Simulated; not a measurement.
Step 2 of the relaxation of C on the Hf site + O vacancy in monoclinic HfO2, charge +1: positions (Å) and forces (eV/Å). Computed with PBE, PAW (plane waves to 420 eV). 2×2×2 shifted k-points, spin-polarised from a moment of 1 μB. The relaxation began from the geometry relaxed at the charge before, with small random moves.

```
95
Lattice="10.3230 0.0000 0.0034 0.0000 10.4240 0.0000 -1.8001 0.0000 10.5525" Properties=species:S:1:pos:R:3:forces:R:3 pbc="T T T"
C     -0.0419     0.7868     0.8497    0.2159   -1.3602   -2.3872
Hf     0.8740     2.4410     3.8524    0.5148   -0.2196    0.1103
Hf     3.3945     2.7208     1.5153    0.3011    0.1759   -0.0491
Hf     3.0641     4.9796     4.1743    0.2496    0.0720   -0.0140
O     -0.3894     0.9163     4.4615   -0.1057    0.0626   -0.0991
O      1.4855     3.8666     5.2081   -0.0916   -0.0111   -0.1460
O      1.8564     3.9002     2.5221   -0.1964    0.0468    0.1115
O      2.3468     1.3670     2.8388   -0.3329    0.0838   -0.0220
O      2.9906     1.4439    -0.0763   -0.1806    0.0489    0.3463
O      4.2515     3.5108     3.4238    0.0810   -0.0685    0.0417
O      4.6716     4.2730     0.8035   -0.0470   -0.0250    0.0387
Hf     0.3618     0.1891     6.3982    0.0279    0.0063    0.0004
Hf    -0.0180     2.4177     9.0216    0.4770    0.2664   -0.0774
Hf     2.6107     2.8171     6.8357    0.1445   -0.0376    0.2203
Hf     2.1170     4.9784     9.4914    0.0660   -0.1491    0.0713
O     -1.4842     1.1140    10.1385   -0.2288    0.0757    1.8967
O     -0.9405     1.5511     7.3028   -0.1058    0.0693   -0.0221
O      0.4955     3.8954    10.4801   -0.0997   -0.0765   -0.1633
O      0.9835     3.9233     7.8349   -0.0871   -0.0364   -0.0290
O      1.4750     1.2574     7.9952    0.0482   -0.0768   -0.2598
O      1.9225     1.3414     5.4399    0.0588    0.0108   -0.0660
O      3.3279     3.4766     8.7364    0.0749   -0.0410   -0.0882
O      3.8170     4.3086     6.0857    0.0048   -0.0149   -0.0060
Hf     1.2557     5.4333     1.1143    0.0407   -0.1980    0.1092
Hf     0.8426     7.6291     3.7376    0.1033    0.1333   -0.0661
Hf     3.4182     8.0897     1.5244    0.2488    0.0499    0.3284
Hf     2.9766    10.2055     4.1250    0.0240   -0.3094    0.0283
O     -0.3759     6.0446     4.4577   -0.0377    0.0377    0.0075
O      0.0419     6.9951     1.7882    0.1112   -0.0430   -0.0286
O      1.4261     9.0965     5.1851   -0.0764   -0.0078    0.2349
O      1.9783     9.0338     2.6740   -0.1191   -0.0273   -0.2275
O      2.3748     6.4045     2.7572   -0.1395    0.1374   -0.0605
O      2.8240     6.4815     0.1445   -0.0242    0.1446    0.0224
O      4.3118     8.7916     3.4186    0.1887   -0.0859   -0.0220
O      4.7383     9.5050     0.8020   -0.0953    0.0084   -0.0330
Hf     0.3527     5.4577     6.3832    0.1497   -0.0504   -0.0203
Hf    -0.0752     7.5756     9.0478    0.1332    0.0465    0.0258
Hf     2.5990     8.0417     6.8347    0.1642    0.0790    0.0082
Hf     2.0859    10.1952     9.4993    0.1057    0.0028   -0.1025
O     -1.3323     6.1143     9.7753   -0.0623   -0.0034   -0.0141
O     -0.8739     6.9044     7.1159    0.0164    0.0294    0.0331
O      0.6660     8.9570    10.3825   -0.0714    0.0106    0.0101
O      1.0011     9.1469     7.8030    0.0211   -0.0397   -0.1067
O      1.4838     6.4565     8.0536   -0.1054    0.0824   -0.0700
O      1.9421     6.5524     5.4134   -0.1019    0.0180    0.0136
O      3.3855     8.7110     8.7048   -0.0517   -0.0179    0.0031
O      3.7920     9.4977     6.0394    0.0009    0.1056   -0.0800
Hf     6.3842     0.2191     1.1124   -0.2184   -0.0964   -0.1671
Hf     5.9529     2.3699     3.7318   -0.3536    0.1475    0.0825
Hf     8.5405     2.8848     1.4791   -0.7996    0.3649    0.3515
Hf     8.2489     4.9412     4.1849   -0.0334    0.0886   -0.0457
O      4.7420     0.9104     4.4602    0.0381   -0.0249    0.0576
O      5.2086     1.6987     1.8396   -0.0094    0.0025    0.0030
O      6.6373     3.8619     5.1395    0.1120    0.0350    0.0969
O      7.0835     3.9737     2.5167    0.1130   -0.2430   -0.2114
O      7.5746     1.2750     2.7336    0.1415    0.0277    0.0095
O      7.9593     1.3548     0.0983    0.3362    0.0854    0.0993
O      9.4599     3.4119     3.3140   -0.1106   -0.1729   -0.1443
O      9.8580     4.2403     0.7947    0.0944   -0.0762   -0.0868
Hf     5.4796     0.2064     6.3112   -0.1298    0.0184    0.1135
Hf     5.0333     2.3625     9.0169   -0.4109    0.0828   -0.2515
Hf     7.7705     2.8058     6.8376   -0.1202   -0.0814   -0.0400
Hf     7.3085     4.9746     9.4487   -0.0107    0.1490   -0.0458
O      3.8944     0.8248     9.7309    0.3195    0.1540    0.0889
O      4.3131     1.6998     7.1146   -0.0051    0.0224   -0.0225
O      5.6827     3.8816    10.4318    0.0965   -0.1942    0.0406
O      6.1807     3.9196     7.7897    0.0645    0.0122    0.0049
O      6.6296     1.2388     8.0201    0.0729    0.0404    0.0985
O      7.0989     1.3308     5.4051    0.0536   -0.0267   -0.2277
O      8.5207     3.5174     8.6986    0.1025   -0.1060    0.0496
O      9.0304     4.2113     6.0235   -0.0564   -0.0764    0.0227
Hf     6.3310     5.4357     1.0975   -0.3490    0.0174   -0.0330
Hf     5.9341     7.6168     3.7366   -0.3215   -0.0411   -0.0254
Hf     8.5724     7.9141     1.6250   -0.0117   -0.0785    0.1018
Hf     8.2210    10.2117     4.1692    0.0381   -0.1581    0.2587
O      4.7586     6.1162     4.4942    0.0200    0.0048   -0.0224
O      5.1843     6.9231     1.8565    0.0638   -0.0136   -0.0410
O      6.6237     9.0736     5.1602    0.0897    0.0377   -0.0632
O      7.0728     9.1477     2.5098    0.0071    0.1715    0.0480
O      7.5617     6.4761     2.7629    0.1231    0.1220   -0.1593
O      7.9556     6.5172     0.1264    0.0699    0.0358    0.1531
O      9.3955     8.6895     3.4383   -0.0488    0.0392    0.0040
O      9.8497    10.0251     0.9692    0.5469    1.0828    0.7382
Hf     5.5414     5.4153     6.3712   -0.2875    0.0765   -0.0390
Hf     5.0493     7.5595     9.0064   -0.2536    0.0461   -0.0730
Hf     7.7607     8.0245     6.7946   -0.0906   -0.0156   -0.0366
Hf     7.2053    10.1793     9.3231   -0.3679   -0.2754   -0.2714
O      3.8319     6.0908     9.7535    0.0072    0.0243    0.0265
O      4.3207     6.9004     7.1239    0.0820   -0.0523    0.0438
O      5.8888     9.0643    10.4487    0.0222   -0.0924    0.0615
O      6.1535     9.1443     7.7791    0.1739   -0.0018    0.0681
O      6.6612     6.4752     8.0401    0.0683   -0.0684    0.0020
O      7.1299     6.5314     5.3921    0.1138   -0.0407    0.0058
O      8.5392     8.7899     8.7720   -0.1592    0.1854    0.0465
O      8.9541     9.5160     6.0724   -0.0362   -0.0420   -0.0716
```

The cell's energy here lies 0.66 eV above the relaxed end, reached after 13 steps.
